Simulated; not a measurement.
MgCl2 (R-3m, No. 166) was calculated with PBE-D3(BJ) (plane waves, PAW).

Run with plane-wave cutoff 520 eV, 12×12×12 k mesh, Fermi–Dirac smearing 0.01 eV, scalar-relativistic PAW data made under PBE.

Computed at the level's own relaxed cell.

Problem. What does this level give for the lattice constant a and lattice parameter c?

Solution. 
- lattice constant a: 3.624 Å
- lattice parameter c: 17.602 Å

Note: the relaxation could not lower the start's symmetry, so the cell can be a saddle point above a distorted one.

The computed numbers hold no vibrational or temperature effects.

Cost on a shared machine: roughly 50 core-seconds.
